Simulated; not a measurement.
Start of a relaxation of Ga2O3 (kappa-alumina start, 40-atom cell), prepared with a machine-learned potential:

```xyz
40
Lattice="5.1239 0.0000 0.0000 0.0000 8.7925 0.0000 0.0000 0.0000 9.4362" Properties=species:S:1:pos:R:3 pbc="T T T"
Ga     3.4766     1.3365     1.9657
Ga     1.6473     7.4561     6.6838
Ga     4.2092     5.7327     6.6838
Ga     0.9147     3.0598     1.9657
Ga     3.5153     7.3779     0.1757
Ga     1.6086     1.4146     4.8938
Ga     4.1705     2.9816     4.8938
Ga     0.9533     5.8109     0.1757
Ga     0.9202     0.3046     0.0309
Ga     4.2036     8.4879     4.7490
Ga     1.6417     4.7009     4.7490
Ga     3.4821     4.0916     0.0309
Ga     3.5723     1.3179     7.5029
Ga     1.5516     7.4746     2.7848
Ga     4.1135     5.7142     2.7848
Ga     1.0103     3.0783     7.5029
O      5.0011     4.4793     1.3289
O      0.1227     4.3132     6.0470
O      2.6847     0.0831     6.0470
O      2.4392     8.7095     1.3289
O      1.7706     7.4001     8.5586
O      3.3532     1.3924     3.8405
O      0.7913     3.0038     3.8405
O      4.3326     5.7887     8.5586
O      0.1421     7.2367     1.2757
O      4.9818     1.5559     5.9939
O      2.4199     2.8404     5.9939
O      2.7040     5.9521     1.2757
O      2.4623     5.8830     6.0944
O      2.6616     2.9096     1.3763
O      0.0997     1.4867     1.3762
O      5.0242     7.3059     6.0944
O      1.8245     1.5117     8.2983
O      3.2994     7.2809     3.5802
O      0.7375     5.9079     3.5802
O      4.3864     2.8846     8.2983
O      3.3202     4.3697     3.8924
O      1.8037     4.4228     8.6105
O      4.3656    -0.0265     8.6105
O      0.7582     8.8191     3.8924
```

These are r2SCAN (plane waves to 500 eV, PAW) values and carry that method's errors. No spin–orbit coupling. Its k-point mesh 5×3×3, Fermi–Dirac width 0.01 eV.

Held fixed: nothing of the cell; free forces relaxed under 0.03 eV/Å.

Question: What does it relax into, and how much energy is released?

Answer: The energy falls by 0.564 eV, and the end has space group Pna2_1, which the start had and the run cannot lower.

```xyz
40
Lattice="5.0430 0.0000 0.0000 0.0000 8.6705 0.0000 0.0000 0.0000 9.2860" Properties=species:S:1:pos:R:3 pbc="T T T"
Ga     3.4204     1.3153     1.9214
Ga     1.6226     7.3552     6.5644
Ga     4.1441     5.6506     6.5644
Ga     0.8989     3.0199     1.9214
Ga     3.4667     7.2678     0.1635
Ga     1.5763     1.4027     4.8065
Ga     4.0978     2.9326     4.8065
Ga     0.9452     5.7379     0.1635
Ga     0.9001     0.2779     0.0424
Ga     4.1429     8.3927     4.6855
Ga     1.6214     4.6131     4.6855
Ga     3.4217     4.0574     0.0424
Ga     3.4887     1.3067     7.3848
Ga     1.5544     7.3638     2.7418
Ga     4.0759     5.6420     2.7418
Ga     0.9671     3.0286     7.3848
O      4.9294     4.4384     1.3151
O      0.1137     4.2321     5.9581
O      2.6352     0.1032     5.9581
O      2.4079     8.5673     1.3151
O      1.7453     7.2912     8.4176
O      3.2977     1.3793     3.7746
O      0.7762     2.9560     3.7746
O      4.2668     5.7145     8.4176
O      0.1318     7.1496     1.2555
O      4.9112     1.5209     5.8986
O      2.3897     2.8144     5.8986
O      2.6533     5.8561     1.2555
O      2.4170     5.7873     6.0061
O      2.6260     2.8832     1.3631
O      0.1045     1.4521     1.3631
O      4.9385     7.2184     6.0061
O      1.7597     1.4817     8.1681
O      3.2833     7.1888     3.5251
O      0.7618     5.8169     3.5251
O      4.2812     2.8536     8.1681
O      3.2841     4.3192     3.8261
O      1.7589     4.3513     8.4691
O      4.2805    -0.0160     8.4691
O      0.7626     8.6865     3.8261
```
